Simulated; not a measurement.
```xyz
28
Lattice="4.0777 0.0000 0.0000 0.0000 4.0777 0.0000 0.0000 0.0000 40.5106" Properties=species:S:1:pos:R:3 pbc="T T T"
Ga     0.0000     0.0000     0.0126
As     2.0388     0.0000     1.4432
Ga     2.0388     2.0388     2.8718
As     0.0000     2.0388     4.3033
Ga     0.0000     0.0000     5.7345
As     2.0388     0.0000     7.1655
Ga     2.0388     2.0388     8.5969
As     0.0000     2.0388    10.0279
Ga     0.0000     0.0000    11.4592
As     2.0388     0.0000    12.8902
Ga     2.0388     2.0388    14.3215
As     0.0000     2.0388    15.7524
Ga     0.0000     0.0000    17.1836
As     2.0388     0.0000    18.6145
Ga     2.0388     2.0388    20.0458
As     0.0000     2.0388    21.4767
Ga     0.0000     0.0000    22.9081
As     2.0388     0.0000    24.3390
Ga     2.0388     2.0388    25.7705
As     0.0000     2.0388    27.2014
Ga     0.0000     0.0000    28.6333
As     2.0388     0.0000    30.0646
Ga     2.0388     2.0388    31.4991
As     0.0000     2.0388    32.9152
In     0.0000     0.0000    34.5771
P      2.0388     0.0000    36.1169
In     2.0388     2.0388    37.6577
P      0.0000     2.0388    39.2102
```

These are PBE (plane waves to 420 eV, PAW) values and carry that method's errors. No spin–orbit coupling; PBE gaps are too small against experiment. Its k-point mesh 8×8×1, Fermi–Dirac width 0.01 eV.

This cell holds two materials in layers. Name them, and give its gap.

A (001) superlattice of 12 double layers of GaAs and 2 of InP (both in the zinc blende type), in-plane lattice that of Ge; the cell holds Ga12As12In2P2; its two interfaces are unlike, and offsets are their mean.
- strain of bulk GaAs held on this lattice, in plane and along the normal = +0.37 %, then -0.35 %
- strain of bulk InP held on this lattice, in plane and along the normal = -3.23 %, then +3.33 %
- PBE gap of the superlattice over the mesh and listed points off it = 0.12 eV
